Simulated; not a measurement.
```yaml
crystal:
  lattice:
    - [3.40104, 0.00000, 0.00000]
    - [0.00000, 4.80885, 0.00000]
    - [0.00000, 0.00000, 22.89801]
  atoms:
    - { symbol: B, position: [0.00000, 0.94760, 0.99358] }
    - { symbol: As, position: [0.50000, 0.20073, 0.00485] }
    - { symbol: B, position: [0.50000, 0.44848, 0.07792] }
    - { symbol: As, position: [0.00000, 0.69954, 0.07391] }
    - { symbol: B, position: [0.00000, 0.95015, 0.14944] }
    - { symbol: As, position: [0.50000, 0.19990, 0.15107] }
    - { symbol: B, position: [0.50000, 0.44886, 0.22461] }
    - { symbol: As, position: [0.00000, 0.69894, 0.22461] }
    - { symbol: B, position: [0.00000, 0.95015, 0.29977] }
    - { symbol: As, position: [0.50000, 0.19990, 0.29814] }
    - { symbol: B, position: [0.50000, 0.44848, 0.37129] }
    - { symbol: As, position: [0.00000, 0.69954, 0.37530] }
    - { symbol: B, position: [0.00000, 0.94760, 0.45564] }
    - { symbol: As, position: [0.50000, 0.20073, 0.44436] }
    - { symbol: Ga, position: [0.50000, 0.55212, 0.52037] }
    - { symbol: N, position: [0.00000, 0.79533, 0.51571] }
    - { symbol: Ga, position: [0.00000, 0.05659, 0.58625] }
    - { symbol: N, position: [0.50000, 0.29741, 0.58873] }
    - { symbol: Ga, position: [0.50000, 0.55429, 0.65656] }
    - { symbol: N, position: [0.00000, 0.79822, 0.65514] }
    - { symbol: Ga, position: [0.00000, 0.05407, 0.72461] }
    - { symbol: N, position: [0.50000, 0.29738, 0.72461] }
    - { symbol: Ga, position: [0.50000, 0.55429, 0.79265] }
    - { symbol: N, position: [0.00000, 0.79822, 0.79407] }
    - { symbol: Ga, position: [0.00000, 0.05659, 0.86296] }
    - { symbol: N, position: [0.50000, 0.29741, 0.86048] }
    - { symbol: Ga, position: [0.50000, 0.55212, 0.92884] }
    - { symbol: N, position: [0.00000, 0.79533, 0.93350] }
```

Computed with PBE (plane waves to 420 eV, PAW). Spin–orbit coupling is left out; PBE gaps are too small against experiment. Its k-point mesh 7×5×1, Fermi–Dirac width 0.01 eV.

Question: This cell holds two materials in layers. Name them, and give its gap.

Answer: A (110) superlattice of 7 layers of BAs and 7 of GaN (both in the zinc blende type), in-plane lattice that of BAs; the cell holds B7As7Ga7N7 (GaN held in this type, which need not be the stable form).
The strain of bulk GaN held on this lattice, in plane and along the normal is +5.74 and +5.72 %, then -2.29 % and the PBE gap of the superlattice over the mesh and listed points off it comes out as under 0.05 eV.
